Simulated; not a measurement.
Response to strain in SrTiO3

The parent structure is SrTiO3 in the cubic perovskite structure (space group Pm-3m, No. 221).

```
SrTiO3
1.0
    3.93642     0.00000     0.00000
    0.00000     3.93642     0.00000
    0.00000     0.00000     3.93642
Sr Ti O
1 1 3
Direct
  0.00000   0.00000   0.00000
  0.50000   0.50000   0.50000
  0.50000   0.00000   0.50000
  0.00000   0.50000   0.50000
  0.50000   0.50000   0.00000
```

Cartesian axes are those of the cell as printed.

Strains are applied to the cell and any free atomic positions relax; under biaxial strain the out-of-plane vector relaxes too.

All numbers come from an electronic-structure code, PBE, PAW, cutoff 420 eV, without spin-orbit coupling.

Notes on the quantities. energy relative to the base: free energy F; pressure: mean of the normal stresses, compression positive.

```tsv
change	energy relative to the base	pressure
base	0 meV/atom	0.01 GPa
biaxial strain −3.00 %, plane normal [001], relaxed out of plane	+27 meV/atom	8.27 GPa
biaxial strain −1.80 %, plane normal [001], relaxed out of plane	+9.2 meV/atom	4.64 GPa
biaxial strain −1.20 %, plane normal [001], relaxed out of plane	+4.0 meV/atom	2.99 GPa
```

No phonon test of stability was made. The final runs are not spin-polarised. Many cubic perovskites are stable only at high temperature; tilts and polar distortions were not tested.
